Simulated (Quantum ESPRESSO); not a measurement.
One base run on Zn13Co (C2/m, 14 atoms in the cell) and variants with one or more settings moved

```yaml
crystal:
  lattice:
    - [5.39476, -3.79090, 0.00000]
    - [5.39476, 3.79090, 0.00000]
    - [-1.01094, 0.00000, 5.01777]
  atoms:
    - { symbol: Zn, position: [0.00000, 0.00000, 0.00000] }
    - { symbol: Zn, position: [0.61342, 0.61342, 0.93374] }
    - { symbol: Zn, position: [0.38658, 0.38658, 0.06626] }
    - { symbol: Zn, position: [0.22177, 0.22177, 0.37047] }
    - { symbol: Zn, position: [0.77823, 0.77823, 0.62953] }
    - { symbol: Zn, position: [0.37117, 0.78197, 0.31828] }
    - { symbol: Zn, position: [0.62883, 0.21803, 0.68172] }
    - { symbol: Zn, position: [0.21803, 0.62883, 0.68172] }
    - { symbol: Zn, position: [0.78197, 0.37117, 0.31828] }
    - { symbol: Zn, position: [0.35628, 0.99642, 0.79905] }
    - { symbol: Zn, position: [0.64372, 0.00358, 0.20095] }
    - { symbol: Zn, position: [0.00358, 0.64372, 0.20095] }
    - { symbol: Zn, position: [0.99642, 0.35628, 0.79905] }
    - { symbol: Co, position: [0.00000, 0.00000, 0.50000] }
```

Base run A: Quantum ESPRESSO with PBEsol, PSlibrary ultrasoft (PBE) pseudopotentials, self-consistent single point.

Its settings: ecutwfc = 50 Ry; ecutrho = 300 Ry; occupations = smearing; smearing = marzari-vanderbilt; degauss = 0.0036749 Ry; input_dft = pbesol; potentials = {Zn: Zn.pbe-dn-rrkjus_psl.1.0.0.UPF, Co: Co.pbe-n-rrkjus_psl.1.0.0.UPF}; K_POINTS = automatic 3 3 4 1 1 1; conv_thr = 1e-10 Ry; mixing_beta = 0.7.

The starting cell comes from a database of computed structures (which also holds hypothetical and non-ambient phases and stackings), without a prior relaxation at this level. Its lattice was rescaled by a random factor within 2.5 % of one. Spin polarisation is off. In the base run, with a pressure of about -9 GPa the cell is away from its equilibrium volume at this level, though about 2 GPa of this comes from the 50 Ry cutoff (compare run F).

ΔF is the free energy per atom less that of run A. A dash stands where there is no value to compare (another energy zero or no entropy term, no result, no spin, no clean gap, or a mesh too coarse for one). Total energies depend on the potentials, the functional and any Hubbard or dispersion term, so they are compared only between runs that share all of them.

Runs:
- B: parallel starting moments; nspin: default → 2
- C: ecutrho: 300 Ry → 150 Ry
- D: lattice scaled by 0.97; ecutwfc: 50 Ry → 30 Ry; ecutrho: 300 Ry → 180 Ry
- E: nosym: default → true
- F: ecutwfc: 50 Ry → 65 Ry; ecutrho: 300 Ry → 390 Ry
- G: degauss: 0.0036749 Ry → 0.0018375 Ry
- H: K_POINTS: automatic 3 3 4 1 1 1 → automatic 2 2 3 0 0 0
- I: mixing_ndim: default → 2
- J: mixing_beta: 0.7 → 0.1
- K: tqr: default → true
- L: ecutwfc: 50 Ry → 100 Ry; ecutrho: 300 Ry → default; input_dft: pbesol → default; pseudopotentials: {Zn: Zn.pbe-dn-rrkjus_psl.1.0.0.UPF, Co: Co.pbe-n-rrkjus_psl.1.0.0.UPF} → {Zn: Zn.upf, Co: Co.upf} (PseudoDojo norm-conserving potentials for PBEsol, so the functional stays PBEsol)

| run | ΔF (meV/atom) | pressure (GPa) | largest force (eV/Å) | k-points | valence electrons |
|---|---|---|---|---|---|
| A | 0.00 | -9.04 | 0.073 | 12 | 165 |
| B | 0.03 | -9.04 | 0.073 | 12 | 165 |
| C | -1.16 | -9.02 | 0.075 | 12 | 165 |
| D | 959.6 | -88.99 | 0.082 | 12 | 165 |
| E | 0.00 | -9.04 | 0.073 | 18 | 165 |
| F | -46.5 | -7.12 | 0.073 | 12 | 165 |
| G | 0.13 | -9.04 | 0.075 | 12 | 165 |
| H | 23.1 | -8.99 | 0.139 | 6 | 165 |
| I | 0.00 | -9.04 | 0.073 | 12 | 165 |
| J | 0.00 | -9.04 | 0.073 | 12 | 165 |
| K | 0.07 | -9.97 | 0.075 | 12 | 165 |
| L | – | -6.76 | 0.074 | 12 | 277 |

Run L against A: The pressure goes from -9.04 to -6.76 GPa and the largest force hardly changes (0.073 to 0.074 eV/Å).

Run H against A: The free energy goes up by 23.1 meV/atom, the pressure stays near -8.99 GPa while the zz stress (positive for compression) goes from -8.28 to -10.43 GPa and the largest force goes from 0.073 to 0.139 eV/Å.

Run D against A: The free energy goes up by 960 meV/atom, the pressure goes from -9.04 to -88.99 GPa and the largest force goes from 0.073 to 0.082 eV/Å. The strongly negative pressure is an artefact of the 30 Ry cutoff, which is far too low for these potentials: compression alone would raise the pressure. The rise in energy, too, is mostly from the cutoff.
